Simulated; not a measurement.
Worked example: self-consistent single point of the (100) slab of PbO2 (cut from a parent of space group no. 136; 12 atoms in the cell) in the unnamed code.

Computed with PBE, PAW files (plane waves; the unnamed code).

The change in words: vacuum of 22 angstrom (first run: 10 Å). Reference geometry:
```
CELL_PARAMETERS angstrom
      3.44616     0.00000     0.00000
      0.00000     5.04941     0.00000
      0.00000     0.00000    19.02810
ATOMIC_POSITIONS crystal
  Pb 0.00000 0.00000 0.47472
  Pb 0.50000 0.50000 0.34347
  Pb 0.00000 0.00000 0.73723
  Pb 0.50000 0.50000 0.60598
  O  0.00000 0.30743 0.29292
  O  0.00000 0.69257 0.39402
  O  0.50000 0.80743 0.26277
  O  0.50000 0.19257 0.42417
  O  0.00000 0.30743 0.55543
  O  0.00000 0.69257 0.65652
  O  0.50000 0.80743 0.52528
  O  0.50000 0.19257 0.68668
```

Reference input (self-consistent single point, DFT, PBE, plane waves, PAW files): basis.ecutwfc = 420 eV; kpoints.mp_grid.grid = 7 5 1; hamiltonian.xc = pbe; hamiltonian.pseudopotentials = {kind: paw} (the program's default PAW files); scf.occupations.method = gaussian; scf.occupations.width = 0.05 eV. This run's input differs from it in these lines:

Unnamed-code input:
```diff
@@ -5,16 +5,16 @@
     - [0.00000000, 5.04940500, 0.00000000]
-    - [0.00000000, 0.00000000, 19.02810000]
+    - [0.00000000, 0.00000000, 31.02811000]
   atoms:
-    - { symbol: Pb, position: [0.00000000, 0.00000000, 0.47472400] }
-    - { symbol: Pb, position: [0.50000000, 0.50000000, 0.34347100] }
-    - { symbol: Pb, position: [0.00000000, 0.00000000, 0.73723100] }
-    - { symbol: Pb, position: [0.50000000, 0.50000000, 0.60597700] }
-    - { symbol: O, position: [0.00000000, 0.30743000, 0.29291900] }
-    - { symbol: O, position: [0.00000000, 0.69257000, 0.39402300] }
-    - { symbol: O, position: [0.50000000, 0.80743000, 0.26276900] }
-    - { symbol: O, position: [0.50000000, 0.19257000, 0.42417300] }
-    - { symbol: O, position: [0.00000000, 0.30743000, 0.55542600] }
-    - { symbol: O, position: [0.00000000, 0.69257000, 0.65652400] }
-    - { symbol: O, position: [0.50000000, 0.80743000, 0.52527600] }
-    - { symbol: O, position: [0.50000000, 0.19257000, 0.68667900] }
+    - { symbol: Pb, position: [0.00000000, 0.00000000, 0.48449900] }
+    - { symbol: Pb, position: [0.50000000, 0.50000000, 0.40400800] }
+    - { symbol: Pb, position: [0.00000000, 0.00000000, 0.64548300] }
+    - { symbol: Pb, position: [0.50000000, 0.50000000, 0.56499100] }
+    - { symbol: O, position: [0.00000000, 0.30743000, 0.37300700] }
+    - { symbol: O, position: [0.00000000, 0.69257000, 0.43500900] }
+    - { symbol: O, position: [0.50000000, 0.80743000, 0.35451700] }
+    - { symbol: O, position: [0.50000000, 0.19257000, 0.45349900] }
+    - { symbol: O, position: [0.00000000, 0.30743000, 0.53399000] }
+    - { symbol: O, position: [0.00000000, 0.69257000, 0.59598900] }
+    - { symbol: O, position: [0.50000000, 0.80743000, 0.51550100] }
+    - { symbol: O, position: [0.50000000, 0.19257000, 0.61448200] }
 basis:
```

The program printed (abridged):

```
SCF iter   1: F=—  HF=-52172.020362 eV  |F-HF|=—  |Δ(HF+E_count)|=         —  Δρ=8.83e-2  dr2=1.24e2  ethr=3.10e-3  ⟨swp⟩=6.8  Hψ=3582  notcnv=0  defer=28
all-band conjugate gradients solve this SCF's bands
preconditioner: auto → LDOS
SCF iter   2: F=—  HF=-52180.863357 eV  |F-HF|=—  |Δ(HF+E_count)|=    8.84e0  Δρ=1.48e-1  dr2=1.36e2  ethr=3.10e-3  ⟨swp⟩=6.4  Hψ=2591  notcnv=0  defer=61
   [... lines left out ...]
SCF iter  17: F=—  HF=-52160.137320 eV  |F-HF|=—  |Δ(HF+E_count)|=   1.77e-6  Δρ=1.07e-5  dr2=6.99e-7  ethr=2.46e-9  ⟨swp⟩=1.5  Hψ=808  notcnv=0  defer=69
SCF iter  18: F=—  HF=-52160.137321 eV  |F-HF|=—  |Δ(HF+E_count)|=   6.64e-7  Δρ=9.49e-6  dr2=2.87e-7  ethr=6.72e-10  ⟨swp⟩=2.0  Hψ=965  notcnv=0  defer=69
SCF iter  19: F=—  HF=-52160.137321 eV  |F-HF|=—  |Δ(HF+E_count)|=   2.50e-7  Δρ=6.59e-6  dr2=1.24e-7  ethr=2.76e-10  ⟨swp⟩=1.4  Hψ=741  notcnv=0  defer=69
SCF iter  20: F=-52160.137321 eV  HF=-52160.137321 eV  |F-HF|=1.43e-7  |Δ(HF+E_count)|=   2.35e-7  Δρ=1.89e-6  dr2=1.70e-8  ethr=9.62e-11  ⟨swp⟩=19.0  Hψ=4559  notcnv=0
SCF 1 converged in 20 iterations: F = -52160.137321 eV  dr2 = 1.70e-8
Free energy (F): -52160.137321 eV
Internal energy: -52160.119580 eV  (E = F + TS)
E sigma→0 (E₀):  -52160.128451 eV
Entropy (-TS):   -0.017742 eV (-1.478 meV/atom)
Fermi energy:    -2.201412 eV
--- Forces (eV/Å), atoms counted from 1 ---
  atom   1  Pb    -0.00000000    -0.06076470    -0.11448295
  atom   2  Pb    -0.00000000    -0.00539056    -0.89693499
  atom   3  Pb     0.00000000     0.12388571     0.25895769
  atom   4  Pb    -0.00000000    -0.07842553    -0.44981761
  atom   5  O     -0.00000000    -0.05675611    -0.10053011
  atom   6  O      0.00000000     0.22934840     0.45168733
  atom   7  O      0.00000000    -0.04819896     0.21494579
  atom   8  O      0.00000000    -0.01832346     0.07226064
   [... lines left out ...]
  atom  12  O      0.00000000     0.21094771     0.21493249
--- Stress (GPa, compression-positive) ---
        0.952671      -0.000000       0.000000
       -0.000000       0.404951       0.169413
        0.000000       0.169413       0.809448
  P = ⅓ Tr σ = 0.7224 GPa (7.224 kbar)
  The stress holds the Pulay correction. Without it, at fixed plane waves, as pw.x and ABINIT print it: P = 0.6096 GPa
```

The run converged in 20 iterations. Against the reference run the free energy goes up by 5.2 meV/atom and the largest force goes from 0.869 to 0.897 eV/Å.

The starting cell comes from a database of computed structures (which also holds hypothetical and non-ambient phases and stackings), without a prior relaxation at this level. The slab is cut from that crystal, and its faces are unrelaxed. Its lattice was rescaled in the plane by a random factor within 2.5 % of one. Spin-orbit coupling is off. Spin polarisation is off, though cut faces can carry moments; the slab shows no gap. The two faces of this cut differ, and no dipole correction was used.

Cost on one core of a shared machine: roughly 30 s.
